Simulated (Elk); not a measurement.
## Elk on HoCuPb (P6_3/mmc, 6 atoms in the cell)

No slip was planted in this input, yet its SCF did not converge at the first settings. Method: DFT, PBEsol, all-electron FP-LAPW, Elk's shipped species files, APW+lo basis with extra local orbitals.

The input file:

```
tasks
  0

xctype
  22

spinpol
  .true.

reducebf
  0.7

rgkmax
  7.5

gmaxvr
  16.0

nxlo
  2

lorbcnd
  .true.

rmtscf
  0.88

lmaxi
  3

nempty
  8

stype
  0

swidth
  0.00734986

maxscl
  100

avec
    8.4911064538   -0.0000000135    0.0000000000
   -4.2455532152    7.3535139020    0.0000000000
    0.0000000000    0.0000000000   13.8243727229

atoms
  3
  'Ho.in'
  2
  0.0000000000  0.0000000000  0.5000000000    0.0 0.0 -2.0
  0.0000000000  0.0000000000  0.0000000000    0.0 0.0 -2.0
  'Cu.in'
  2
  0.6666666667  0.3333333333  0.2500000000    0.0 0.0 0.0
  0.3333333333  0.6666666667  0.7500000000    0.0 0.0 0.0
  'Pb.in'
  2
  0.6666666667  0.3333333333  0.7500000000    0.0 0.0 0.0
  0.3333333333  0.6666666667  0.2500000000    0.0 0.0 0.0

ngridk
  4 4 3
```

Output (repeated stretches shortened):

```
│ Self-consistent loop started │
│ Loop number : 1 │
 total energy                :     -70002.9778227
 total moment                :    14.55758497
│ Loop number : 2 │
 total energy                :     -70018.1382179
 total moment                :    14.53646239
RMS change in Kohn-Sham potential (target) :    2.628172325     (  0.1000000000E-05)
Absolute change in total energy (target)   :    15.16039516     (  0.1000000000E-03)
│ Loop number : 3 │
 total energy                :     -70026.2839822
 total moment                :    14.43737541
RMS change in Kohn-Sham potential (target) :    2.575573817     (  0.1000000000E-05)
Absolute change in total energy (target)   :    11.93586311     (  0.1000000000E-03)
│ Loop number : 4 │
   [... lines left out ...]
Absolute change in total energy (target)   :   0.1824623629E-02 (  0.1000000000E-03)
│ Loop number : 98 │
 total energy                :     -70402.7258875
 total moment                :   -7.396164158
RMS change in Kohn-Sham potential (target) :   0.7712452633E-04 (  0.1000000000E-05)
Absolute change in total energy (target)   :   0.2319104334E-01 (  0.1000000000E-03)
│ Loop number : 99 │
 total energy                :     -70402.7537755
 total moment                :   -7.395689914
RMS change in Kohn-Sham potential (target) :   0.3548416405E-04 (  0.1000000000E-05)
Absolute change in total energy (target)   :   0.2209022739E-01 (  0.1000000000E-03)
│ Loop number : 100 │
Reached self-consistent loops maximum

Energies :
 Fermi                       :     0.312931224320
 xc effective B-field        :    -0.404576716874
 external B-field            :      0.00000000000
 total energy                :     -70402.7511804
 (external B-field energy excluded from total)

Density of states at Fermi energy :    423.1873350
 (states/Hartree/unit cell)

Estimated indirect band gap :   0.6174054876E-03
   [... lines left out ...]
Estimated direct band gap   :   0.1901932745E-02
   [... lines left out ...]
   atom    1                 :    27.59674303     (  0.8066397279E-03)
   atom    2                 :    27.59674303     (  0.8066397279E-03)
  species :    3 (Pb)
   atom    1                 :    79.77026509     (  0.5866520284E-02)
   atom    2                 :    79.77026509     (  0.5866520284E-02)
 total in muffin-tins        :    343.9330254
 total calculated charge     :    355.9822947
 total charge                :    356.0000000
 error                       :   0.1770530814E-01

Moments :
 interstitial                :  -0.2263063389
 muffin-tins
  species :    1 (Ho)
   atom    1                 :   -3.556719250
   atom    2                 :   -3.556719250
  species :    2 (Cu)
   atom    1                 :  -0.1735434305E-01
   atom    2                 :  -0.1735434305E-01
  species :    3 (Pb)
   atom    1                 :  -0.1062332589E-01
   atom    2                 :  -0.1062332589E-01
 total in muffin-tins        :   -7.169393838
 total moment                :   -7.395700177

│ Self-consistent loop stopped │
```

Task: Which changes of the SCF settings fix it?

Result: One answer among several that fit: Convergence came with: mixtype: default → 1; mixsdb: default → 12. They agree within 1 meV/atom.

```csv
change,ending,iterations,energy (eV/atom),net moment (μB/atom)
mixtype: default → 1,converged,97,-319292.7387,1.22
mixsdb: default → 12,converged,43,-319292.7395,1.22
```

The starting cell comes from a database of computed structures (which also holds hypothetical and non-ambient phases and stackings), without a prior relaxation at this level. Its lattice was rescaled by a random factor within 2.5 % of one. Spin-orbit coupling is off.
